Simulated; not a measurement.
ZnO under load (space group P6_3mc), the program with r2SCAN with spin-orbit coupling, rigid bands. Condition of this run: hydrostatic pressure of 13.2 GPa (compression positive) (the target of the relaxation). The wurtzite structure is kept, though rocksalt is the stable phase at this pressure. Band gap 1.33 eV, N_c = 2.60e18 cm⁻³ and N_v = 6.33e19 cm⁻³ at 300 K, conductivity masses along x (a = (3.15, 0.00, 0.00) Å; b = (-1.57, 2.73, 0.00) Å; c = (0.00, 0.00, 5.08) Å) of 0.223 mₑ (electrons) and 1.68 mₑ (holes). Take k_BT = 0.02585 eV.

Task: What built-in voltage has an abrupt junction with N_A = 1e17 and N_D = 1e17 cm⁻³, all dopants ionised?

Result: V_bi = E_g/e − (k_BT/e) ln(N_c N_v/(N_A N_D)) = 1.33 − 0.02585 × 9.71 = 1.08 V, for the computed gap.

Task: What thermal injection velocity √(2k_BT/πm) limits a ballistic channel along the direction named?

Result: 1.14e7 cm/s for electrons and 4.15e6 cm/s for holes, a ratio of √(m_h/m_e) = 2.74, for dilute carriers.

Task: Find the intrinsic carrier density and the intrinsic Fermi level.

Result: n_i = √(N_c N_v) exp(−E_g/2k_BT) = 1.28e19 × exp(−25.72) = 8.6e7 cm⁻³. The level lies (k_BT/2) ln(N_v/N_c) = 41 meV from mid-gap (positive towards the conduction band). Each 0.1 eV added to the gap lowers n_i by a factor of 6.9.

Rigid bands with the computed gap; masses take one relaxation time for all states. Geometry: cell and atoms relaxed with PBEsol.
